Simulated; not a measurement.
Structures of equal composition on the (111)B surface of zinc-blende GaAs (As plane on top): 2x2 Mg adatom at H3; 2x2 Mg adatom at T4. The slabs share one bottom face, and each structure is named by its start. These are constructed structures in small cells; real faces may alloy, dewet or reconstruct in larger ones, and not all known structures of the face are among them. Slabs of about 14 Å, Fermi-Dirac smearing of 0.025 eV. Bottom of the slabs: H caps on 3 of the 4 sites of a 2x2 cell. Relaxed from the named starts with such symmetry as they have, on meshes of like density; energies extrapolated to zero smearing; spin only where a row says so; no spin-orbit coupling, no U. Brackets mark spin-polarised runs, whose order is one that fits the cell. Where a second, spin-polarised start was run, the lower counts.

The numbers are results of r2SCAN, at the PBE geometry (plane waves to 500 eV, PAW), not measurements.

Question: Rank these by energy per 1x1 cell (lowest first), as r2SCAN, at the PBE geometry gives it.

Answer: 2x2 Mg adatom at H3 (0.000 eV [spin, 0.7 μB a 2x2 cell], no gap on the mesh), 2x2 Mg adatom at T4 (0.059 eV [spin, 0.3 μB a 2x2 cell], no gap on the mesh)
